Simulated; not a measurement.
Tetragonal perovskite PbTiO3 was calculated with RPBE (PAW).

Run with plane-wave cutoff 520 eV, 10×10×8 k mesh (along the axes of the cell as run), Fermi–Dirac smearing 0.01 eV, no spin polarisation, scalar-relativistic PAW data made under PBE.

Shape and atoms are relaxed at each volume.

Pressure at four volumes; x = ln(V/15.005 Å³). One pressure is withheld.

```tsv
V (Å³/atom)	x	P (GPa)
14.405	-0.0408	?
14.705	-0.0202	0.821
15.005	0.0000	-0.010
15.605	0.0392	-1.354
```

Pass a parabola P(x) through the three rows shown, estimate the bulk modulus and its pressure derivative near zero pressure, and predict the withheld pressure.

Slopes between the rows: (-0.010 − (0.821))/(0.0000 − (-0.0202)) = -41.14 and (-1.354 − (-0.010))/(0.0392 − (0.0000)) = -34.29 GPa. Their difference over the span 0.0594 is c = 6.85/0.0594 = 115.3 GPa, so P(x) = 0.821 + (-41.14)(x − (-0.0202)) + 115.3 (x − (-0.0202))(x − (0.0000)). At the middle row B = −dP/dx = −[-41.14 + 115.3 × 0.0202] = 38.8 GPa, and B′ = dB/dP = 2c/B = 5.9. At x = -0.0408 the parabola gives 1.765 GPa; the run gives 1.746 GPa. The Birch–Murnaghan fit to the energies at all volumes has B0 = 38.7 GPa and B′ = 5.7.

Note: the cell is over a tenth larger than the published one: the level's own overestimate first of all, though another phase or state, or a fault of the published cell, is possible; the bulk modulus comes from volumes at which shape and atoms were relaxed.

Spin–orbit coupling is not included; it can shift volumes and moduli of such heavy elements.
